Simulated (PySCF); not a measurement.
PySCF 2.14.0, WB97X/def2-svp, df: Pd(Br)(OH)(en) ([OH][Pd]1([Br])<-[NH2]CC[NH2]->1), 16 atoms. The geometry is a generated start, not checked to be a minimum at this level.

```
Item                                                Result
-------------------------  -------------------------------
task                                                energy
method                                               wb97x
basis                                             def2-svp
two-electron scheme                        density fitting
mol.max_memory                                     3000 MB
mf.max_cycle                                           100
mf.conv_tol                                1e-09 (default)
mf.grids.level                                 3 (default)
effective core potentials  those of the basis set, past Kr
basis functions                                        178
grid points                                         200992
```

```xyz
16

Pd    -1.4099     0.4425     0.0489
Br    -3.5380    -0.5142     0.2316
O     -2.0945     2.2925     0.0662
H     -3.0560     2.2718     0.1406
C      1.0650    -1.1817    -0.3720
C      1.5234     0.1287     0.2848
N      0.6074     1.2040    -0.0912
N     -0.3167    -1.4705     0.0263
H      1.7554    -1.9918    -0.0953
H      1.0915    -1.0668    -1.4616
H      2.5609     0.3418    -0.0101
H      1.4910     0.0126     1.3743
H      0.7478     1.5092    -1.0545
H      0.6763     2.0215     0.5127
H     -0.3547    -1.8344     0.9802
H     -0.7491    -2.1652    -0.5810
```

Charge 0 and multiplicity 1 are set for this test and not shown to be the ground state.

With the defaults (mf.init_guess = minao, mf.DIIS = CDIIS, mf.diis = true, mf.damp = 0, mf.diis_start_cycle = 1, mf.diis_space = 8, mf.level_shift = 0) it converges in 19 Fock builds. One run each on 2 threads, 1 BLAS thread, with these changes:
- mf.init_guess = huckel
- mf.init_guess = 1e
- mf.diis = false
- mf.diis_space = 3
- mf.level_shift = 0.3 Hartree
- mf.DIIS = EDIIS
- mf.diis_space = 20
- mf.level_shift = 1 Hartree
- mf.diis = false, mf.damp = 0.7, mf.diis_start_cycle = 999

Which of these changes keep the SCF from converging, or lead it to another solution?

No convergence: mf.init_guess = 1e; mf.DIIS = EDIIS; mf.diis = false (the run ends without SCF convergence in 100 cycles). The rest reach the solution of the defaults.

```json
[
 {"setting": "mf.diis_space = 20", "Fock builds": "18", "end": "same solution"},
 {"setting": "the defaults", "Fock builds": "19", "end": "same solution"},
 {"setting": "mf.init_guess = huckel", "Fock builds": "19", "end": "same solution"},
 {"setting": "mf.level_shift = 0.3 Hartree", "Fock builds": "26", "end": "same solution"},
 {"setting": "mf.diis_space = 3", "Fock builds": "27", "end": "same solution"},
 {"setting": "mf.level_shift = 1 Hartree", "Fock builds": "36", "end": "same solution"},
 {"setting": "mf.diis = false, mf.damp = 0.7, mf.diis_start_cycle = 999", "Fock builds": "56", "end": "same solution"},
 {"setting": "mf.init_guess = 1e", "Fock builds": "101", "end": "no convergence"},
 {"setting": "mf.DIIS = EDIIS", "Fock builds": "101", "end": "no convergence"},
 {"setting": "mf.diis = false", "Fock builds": "101", "end": "no convergence"}
]
```
